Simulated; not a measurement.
A bare Mg wire along [0001], 31 atoms a period, stretched and compressed along its axis from its relaxed period of 5.037 Å, atoms relaxed at each length.

Method: PBE (plane waves to 420 eV, PAW). Mesh 1×1×12. No spin polarisation. Periodic along z alone, with about 11 Å of vacuum beside it. An idealised model, cut from the bulk lattice. It keeps the symmetry and period of its start, so it need not be a minimum against all distortions. Buckling under compression is shut out by symmetry and the short period. Energies are free energies at a Fermi–Dirac width of 0.05 eV, from the unstrained cell.

```json
[
 {"strain (%)": "-3.0", "energy (meV a period)": "+148", "axial force (nN)": "-3.06"},
 {"strain (%)": "-1.5", "energy (meV a period)": "+38", "axial force (nN)": "-1.59"},
 {"strain (%)": "0.0", "energy (meV a period)": "0", "axial force (nN)": "-0.02"},
 {"strain (%)": "+1.5", "energy (meV a period)": "+35", "axial force (nN)": "+1.45"},
 {"strain (%)": "+3.0", "energy (meV a period)": "+116", "axial force (nN)": "+1.90"},
 {"strain (%)": "+6.0", "energy (meV a period)": "+367", "axial force (nN)": "+3.79"}
]
```

The slope of the force at zero strain is 100 nN.
